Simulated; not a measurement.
The reference is Pt in the fcc (Cu type) structure (space group Fm-3m, No. 225; a = 3.972 Å; relaxed with 0.1 eV smearing). Axes: x, y, z lie along the cube axes.

Method: PBE (plane waves to 420 eV, PAW, no SOC).

Before the change:

The pressure is 0.0 GPa and the volume per atom is 15.67 Å³.

Modification: tensile biaxial strain of 0.42 % in the plane normal to [111], as in epitaxy on a mismatched substrate; the out-of-plane cell vector and the atoms relax.

### Question
What does the calculation give for the energy relative to the base after the change?

### Answer
The energy increases by 0.5 meV/atom.

### Question
Predict the new pressure.

### Answer
The pressure (mean of the normal stresses, compression positive) goes from zero to -0.9 GPa.

### Question
Estimate the effect on the volume per atom.

### Answer
The volume per atom grows by 0.056 Å³ to 15.72 Å³.

Stability against distortions was not tested. All final runs are without spin polarisation.

The program is a first-principles code.
